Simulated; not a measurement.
Consider a (001) superlattice of 12 layers of MgO and 8 of TaN (both in the rock salt type), in-plane lattice that of MgO; the cell holds Mg12O12Ta8N8 (TaN held in this type, which need not be the stable form).

Calculation: PBE (plane waves to 420 eV, PAW). Spin–orbit coupling is left out; the runs are not spin-polarised. The period and the atoms' heights are relaxed; symmetry (P4/nmm) keeps the atoms from moving in plane. Its k-point mesh 12×12×1, Fermi–Dirac width 0.05 eV.

Question: Predict its period.

Answer: period: 45.19 Å
in-plane lattice vector: 3.008 Å
strain of bulk TaN held on this lattice, in plane: -3.71 %
The TaN planes rumple strongly (Ta and N of one plane move apart along the normal) and the TaN layer thickens, so the period is clearly longer than the strained bulk crystals would give.
band offsets: not given, since the middle of the rumpled TaN layer isn't like its bulk
